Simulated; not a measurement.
Start of a relaxation of fcc Pd (0 0 1) on litharge SnO (0 0 1) (film strained to the substrate, faces as cut), prepared with a machine-learned potential:

```
CELL_PARAMETERS angstrom
      3.86802     0.00000    -0.00354
      0.00000     3.86802     0.00996
      0.94127     1.03899    27.32795
ATOMIC_POSITIONS crystal
  O  0.48617 0.49910 0.08048
  O  0.98735 0.00027 0.08030
  Sn 0.99595 0.52113 0.03802
  Sn 0.47679 0.98813 0.12196
  O  0.43235 0.43210 0.27302
  O  0.93232 0.93207 0.27303
  Sn 0.94272 0.44441 0.23066
  Sn 0.42250 0.92031 0.31547
  O  0.39411 0.38354 0.46662
  O  0.89631 0.88343 0.46848
  Sn 0.90551 0.39529 0.42682
  Sn 0.39511 0.87382 0.51108
  Pd 0.90831 0.33430 0.65874
  Pd 0.40804 0.83414 0.65945
  Pd 0.43003 0.35506 0.58024
  Pd 0.92394 0.85459 0.58420
  Pd 0.87517 0.29006 0.80859
  Pd 0.37508 0.79017 0.80846
  Pd 0.39067 0.31326 0.73399
  Pd 0.89100 0.81330 0.73370
  Pd 0.83770 0.23601 0.95873
  Pd 0.34218 0.74168 0.96038
  Pd 0.35783 0.26489 0.88340
  Pd 0.85823 0.76428 0.88281
```

Calculation: PBE (plane waves to 420 eV, PAW). Scalar-relativistic, without spin–orbit coupling; the runs are not spin-polarised. Its k-point mesh 8×8×1, Fermi–Dirac width 0.05 eV.

Held fixed: cell quantities a, b, gamma; free forces relaxed under 0.04 eV/Å.

Task: What does it relax into, and how much energy is released?

Result: The energy falls by 0.305 eV, and the end has space group P1.

```
CELL_PARAMETERS angstrom
      3.86747     0.00060    -0.06526
      0.00049     3.86748     0.06554
      0.50479     1.43289    26.84067
ATOMIC_POSITIONS crystal
  O  0.41242 0.58657 0.08245
  O  0.91234 0.08640 0.08252
  Sn 0.91105 0.61103 0.03782
  Sn 0.41156 0.06576 0.12557
  O  0.40985 0.49608 0.27225
  O  0.90992 0.99616 0.27225
  Sn 0.91051 0.51716 0.22904
  Sn 0.40925 0.97505 0.31555
  O  0.41463 0.39478 0.46246
  O  0.91453 0.89466 0.46254
  Sn 0.91515 0.41574 0.41939
  Sn 0.41326 0.87440 0.50713
  Pd 0.91064 0.30202 0.65929
  Pd 0.41064 0.80272 0.65797
  Pd 0.41116 0.33998 0.58181
  Pd 0.91128 0.84022 0.58190
  Pd 0.90998 0.22726 0.81008
  Pd 0.41000 0.72704 0.81052
  Pd 0.41030 0.26457 0.73486
  Pd 0.91034 0.76475 0.73443
  Pd 0.90859 0.15158 0.96312
  Pd 0.40904 0.65222 0.96304
  Pd 0.40948 0.18991 0.88565
  Pd 0.90944 0.68930 0.88697
```
